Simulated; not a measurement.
A calculation on TaGe₂ (P6₂22, No. 180, 9 atoms in the cell; start COD 1528656) returned lattice constant a 4.904 Å, lattice parameter c 6.683 Å, cohesive energy 6.57 eV/atom.

Question: Which level of theory produced these numbers?
A) LDA
B) r²SCAN
C) r²SCAN+rVV10
D) PBEsol

Answer: A, LDA

The others give: r²SCAN+rVV10 4.954 Å, 6.729 Å, 5.72 eV/atom; r²SCAN 4.971 Å, 6.743 Å, 5.43 eV/atom; PBEsol 4.941 Å, 6.733 Å, 6.07 eV/atom.

Unless a cell is named, each level is at its own relaxed cell (LDA 15.47, PBEsol 15.82, r²SCAN 16.03, r²SCAN+rVV10 15.89 Å³/atom).

Caveats: the relaxation could not lower the start's symmetry, so the cell can be a saddle point above a distorted one (r²SCAN+rVV10, r²SCAN, PBEsol, LDA). The free Ta atom behind the cohesive energies was set up with five unpaired electrons in PBEsol and r²SCAN+rVV10, but with three, as in the real atom's ground state, in r²SCAN, so part of the differences in cohesive energy can come from the atom. The program's density-functional and Hartree–Fock values are scalar-relativistic unless marked +SOC, with PAW data made under PBE.
